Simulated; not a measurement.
Start of a relaxation of cubic LaAlO3 (0 0 1) on monoclinic HfO2 (1 0 0) (film strained to the substrate, faces as cut), prepared with a machine-learned potential:

```yaml
crystal:
  lattice:
    - [5.35245, 0.00000, -0.03549]
    - [0.00000, 5.21201, -0.00714]
    - [0.73122, 1.70384, 24.54473]
  atoms:
    - { symbol: O, position: [0.39155, 0.84058, 0.07043] }
    - { symbol: O, position: [0.85548, 0.03226, 0.03864] }
    - { symbol: O, position: [0.31019, 0.39726, 0.03725] }
    - { symbol: O, position: [0.86053, 0.62497, 0.07097] }
    - { symbol: Hf, position: [0.21277, 0.52628, 0.10978] }
    - { symbol: Hf, position: [0.71850, 0.41034, 0.20405] }
    - { symbol: Hf, position: [0.21570, 0.99534, 0.20380] }
    - { symbol: Hf, position: [0.70718, 0.93843, 0.11525] }
    - { symbol: O, position: [0.21449, 0.76031, 0.27505] }
    - { symbol: O, position: [0.54474, 0.10610, 0.24490] }
    - { symbol: O, position: [0.04418, 0.27183, 0.24532] }
    - { symbol: O, position: [0.71530, 0.59971, 0.27523] }
    - { symbol: O, position: [0.44665, 0.22141, 0.14591] }
    - { symbol: O, position: [0.47285, 0.69679, 0.16918] }
    - { symbol: O, position: [0.97292, 0.73106, 0.16688] }
    - { symbol: O, position: [0.94602, 0.22290, 0.14591] }
    - { symbol: Hf, position: [0.03845, 0.45803, 0.31720] }
    - { symbol: Hf, position: [0.55888, 0.34936, 0.40882] }
    - { symbol: Hf, position: [0.05792, 0.93018, 0.40804] }
    - { symbol: Hf, position: [0.53809, 0.87597, 0.31711] }
    - { symbol: O, position: [0.11025, 0.81390, 0.48823] }
    - { symbol: O, position: [0.40619, 0.01512, 0.44330] }
    - { symbol: O, position: [0.90914, 0.24399, 0.44327] }
    - { symbol: O, position: [0.61610, 0.44758, 0.48573] }
    - { symbol: O, position: [0.26978, 0.15439, 0.34999] }
    - { symbol: O, position: [0.31197, 0.63362, 0.37431] }
    - { symbol: O, position: [0.81289, 0.66471, 0.37414] }
    - { symbol: O, position: [0.77091, 0.15693, 0.35071] }
    - { symbol: La, position: [0.13713, 0.34919, 0.64049] }
    - { symbol: La, position: [0.63586, 0.85290, 0.64113] }
    - { symbol: Al, position: [0.14509, 0.87559, 0.56052] }
    - { symbol: Al, position: [0.64152, 0.37467, 0.55959] }
    - { symbol: O, position: [0.89105, 0.12246, 0.56922] }
    - { symbol: O, position: [0.39493, 0.62420, 0.57235] }
    - { symbol: O, position: [0.39051, 0.12309, 0.56932] }
    - { symbol: O, position: [0.89258, 0.61908, 0.57098] }
    - { symbol: O, position: [0.13446, 0.85040, 0.64660] }
    - { symbol: O, position: [0.63822, 0.34789, 0.64661] }
    - { symbol: La, position: [0.12385, 0.29958, 0.80257] }
    - { symbol: La, position: [0.62316, 0.79877, 0.80571] }
    - { symbol: Al, position: [0.12990, 0.82486, 0.72440] }
    - { symbol: Al, position: [0.63034, 0.32516, 0.72447] }
    - { symbol: O, position: [0.89752, 0.09235, 0.72636] }
    - { symbol: O, position: [0.36308, 0.55730, 0.72596] }
    - { symbol: O, position: [0.39701, 0.05701, 0.72607] }
    - { symbol: O, position: [0.86267, 0.59204, 0.72664] }
    - { symbol: O, position: [0.12403, 0.80000, 0.80464] }
    - { symbol: O, position: [0.62160, 0.29802, 0.80455] }
    - { symbol: La, position: [0.10040, 0.23634, 0.96363] }
    - { symbol: La, position: [0.58668, 0.72357, 0.98401] }
    - { symbol: Al, position: [0.11481, 0.77149, 0.88396] }
    - { symbol: Al, position: [0.61549, 0.27239, 0.88361] }
    - { symbol: O, position: [0.84136, 0.99831, 0.88372] }
    - { symbol: O, position: [0.39009, 0.54636, 0.88311] }
    - { symbol: O, position: [0.33958, 0.05029, 0.88216] }
    - { symbol: O, position: [0.89246, 0.49640, 0.88115] }
    - { symbol: O, position: [0.11546, 0.74454, 0.96036] }
    - { symbol: O, position: [0.61224, 0.25846, 0.96048] }
```

All values below come from PBE (plane waves to 420 eV, PAW). No spin–orbit coupling; the runs are not spin-polarised. Its k-point mesh 4×5×1, Fermi–Dirac width 0.05 eV.

Held fixed: cell quantities a, b, gamma; free forces relaxed under 0.04 eV/Å.

Q: What does it relax into, and how much energy is released?

A: The energy falls by 2.955 eV, and the end has space group P1.

```yaml
crystal:
  lattice:
    - [5.35251, 0.00000, -0.02633]
    - [0.00007, 5.21201, 0.00575]
    - [0.77383, 1.76467, 24.63037]
  atoms:
    - { symbol: O, position: [0.37435, 0.86076, 0.06878] }
    - { symbol: O, position: [0.86439, 0.93825, 0.04492] }
    - { symbol: O, position: [0.31057, 0.37920, 0.03973] }
    - { symbol: O, position: [0.84383, 0.66467, 0.06685] }
    - { symbol: Hf, position: [0.19889, 0.54655, 0.10112] }
    - { symbol: Hf, position: [0.67216, 0.44575, 0.20205] }
    - { symbol: Hf, position: [0.16110, 0.02526, 0.20134] }
    - { symbol: Hf, position: [0.65233, 0.97261, 0.11505] }
    - { symbol: O, position: [0.15355, 0.79488, 0.27607] }
    - { symbol: O, position: [0.49111, 0.13866, 0.24705] }
    - { symbol: O, position: [0.99067, 0.29892, 0.24663] }
    - { symbol: O, position: [0.65565, 0.62159, 0.27688] }
    - { symbol: O, position: [0.41278, 0.25257, 0.14872] }
    - { symbol: O, position: [0.42086, 0.73008, 0.17090] }
    - { symbol: O, position: [0.90986, 0.76879, 0.17024] }
    - { symbol: O, position: [0.90818, 0.26185, 0.14433] }
    - { symbol: Hf, position: [0.98194, 0.48682, 0.31593] }
    - { symbol: Hf, position: [0.49880, 0.37128, 0.40829] }
    - { symbol: Hf, position: [0.99847, 0.95404, 0.40876] }
    - { symbol: Hf, position: [0.48064, 0.90501, 0.31519] }
    - { symbol: O, position: [0.17947, 0.85391, 0.48189] }
    - { symbol: O, position: [0.32346, 0.05287, 0.44937] }
    - { symbol: O, position: [0.82099, 0.24095, 0.45015] }
    - { symbol: O, position: [0.67335, 0.41632, 0.48208] }
    - { symbol: O, position: [0.21545, 0.18925, 0.35320] }
    - { symbol: O, position: [0.24743, 0.66634, 0.37656] }
    - { symbol: O, position: [0.74891, 0.67975, 0.37727] }
    - { symbol: O, position: [0.71659, 0.17380, 0.35325] }
    - { symbol: La, position: [0.18073, 0.33068, 0.64228] }
    - { symbol: La, position: [0.68106, 0.83114, 0.64250] }
    - { symbol: Al, position: [0.18950, 0.85870, 0.56445] }
    - { symbol: Al, position: [0.69022, 0.35820, 0.56448] }
    - { symbol: O, position: [0.93574, 0.10520, 0.56771] }
    - { symbol: O, position: [0.44391, 0.60995, 0.56886] }
    - { symbol: O, position: [0.43566, 0.10829, 0.57030] }
    - { symbol: O, position: [0.94464, 0.60457, 0.56615] }
    - { symbol: O, position: [0.16709, 0.82543, 0.64617] }
    - { symbol: O, position: [0.69228, 0.33731, 0.64615] }
    - { symbol: La, position: [0.16093, 0.27778, 0.80323] }
    - { symbol: La, position: [0.66005, 0.77747, 0.80517] }
    - { symbol: Al, position: [0.17082, 0.80480, 0.72427] }
    - { symbol: Al, position: [0.66926, 0.30429, 0.72429] }
    - { symbol: O, position: [0.94786, 0.08281, 0.72617] }
    - { symbol: O, position: [0.39125, 0.52550, 0.72360] }
    - { symbol: O, position: [0.44933, 0.02591, 0.72140] }
    - { symbol: O, position: [0.89185, 0.58130, 0.72896] }
    - { symbol: O, position: [0.17834, 0.78856, 0.80384] }
    - { symbol: O, position: [0.63964, 0.26996, 0.80382] }
    - { symbol: La, position: [0.11412, 0.21020, 0.96294] }
    - { symbol: La, position: [0.58375, 0.69944, 0.97576] }
    - { symbol: Al, position: [0.14569, 0.75099, 0.88373] }
    - { symbol: Al, position: [0.64858, 0.25343, 0.88455] }
    - { symbol: O, position: [0.86709, 0.97259, 0.88073] }
    - { symbol: O, position: [0.43331, 0.53843, 0.88436] }
    - { symbol: O, position: [0.36426, 0.03856, 0.88759] }
    - { symbol: O, position: [0.93462, 0.46965, 0.87649] }
    - { symbol: O, position: [0.12644, 0.71956, 0.95984] }
    - { symbol: O, position: [0.66886, 0.25064, 0.96137] }
```
